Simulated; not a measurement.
BeTe, response to strain

Take BeTe in the zinc blende structure (space group F-43m, No. 216) as the base.

```xyz
2
Lattice="0.0000 2.8318 2.8318 2.8318 0.0000 2.8318 2.8318 2.8318 0.0000" Properties=species:S:1:pos:R:3 pbc="T T T"
Be     0.0000     0.0000     0.0000
Te     1.4159     1.4159     1.4159
```

Cartesian axes are those of the cell as printed.

Strains are applied to the cell and any free atomic positions relax; under biaxial strain the out-of-plane vector relaxes too.

Level of theory: plane-wave PAW DFT at the PBE level (unnamed code 420 eV), no SOC.

Candidates:
(a) biaxial strain −0.42 %, plane normal [111], relaxed out of plane
(b) biaxial strain −0.83 %, plane normal [111], relaxed out of plane
(c) biaxial strain +0.83 %, plane normal [111], relaxed out of plane
(d) biaxial strain +0.42 %, plane normal [111], relaxed out of plane
(e) biaxial strain −1.67 %, plane normal [111], relaxed out of plane

Notes on the quantities. in-plane stress: mean in-plane stress (compression positive).

**Question.** Order them by in-plane stress, highest first.

**Answer.** (e) biaxial strain −1.67 %, plane normal [111], relaxed out of plane (+2.5 GPa), (b) biaxial strain −0.83 %, plane normal [111], relaxed out of plane (+1.2 GPa), (a) biaxial strain −0.42 %, plane normal [111], relaxed out of plane (+0.6 GPa), (d) biaxial strain +0.42 %, plane normal [111], relaxed out of plane (-0.6 GPa), (c) biaxial strain +0.83 %, plane normal [111], relaxed out of plane (-1.1 GPa)

No phonon test of stability was made.
